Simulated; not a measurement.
Data:

```
CELL_PARAMETERS angstrom
     -0.03981     2.84833     2.90619
      2.84833    -0.03981     2.90619
      2.80852     2.80852     0.00000
ATOMIC_POSITIONS crystal
  Ge 0.99808 0.99808 0.00192
  Ge 0.25192 0.25192 0.24808
```

All values below come from PBE with spin-orbit coupling, rigid bands (plane waves, PAW). Condition of this run: biaxial stress in (110) of -2.8 GPa (compression positive) (the target of the relaxation). Geometry: cell and atoms relaxed with PBEsol, then loaded as said.

**Question.** Is this a good metal at this level?

**Answer.** No. No gap shows, but r2SCAN opens one on the same cell, so the missing gap may be the functional's error (that test had no spin-orbit coupling). N(E_F) = 0.051 states/eV a cell at 300 K and the Drude plasma energy along the best axis is 0.93 eV, several times under that of a simple or noble metal.
